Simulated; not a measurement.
Base system: Lu in the hcp (Mg type) structure (space group P6_3/mmc, No. 194; a = 3.506 Å, c = 5.482 Å; relaxed with 0.1 eV smearing). Axes: x lies along a and z along c of the hexagonal cell.

Method: PBE/PAW, scalar-relativistic without spin-orbit coupling.

Base values:

```
Item                                Value
-----------------------------  ----------
Shortest interatomic distance  6.439 bohr
Pressure                          0.0 GPa
```

Modification: strain tensor (xx, yy, zz, yz, xz, xy) = (−1.27, −0.70, −2.64, +0.68, +1.76, +0.54) %; the atoms relax in the strained cell.

### Question
What does the calculation give for the shortest interatomic distance and pressure after the change?

### Answer
The shortest interatomic distance drops by 0.240 bohr to 6.199 bohr; the pressure (mean of the normal stresses, compression positive) goes from zero to 2.3 GPa.

Stability against distortions was not tested.
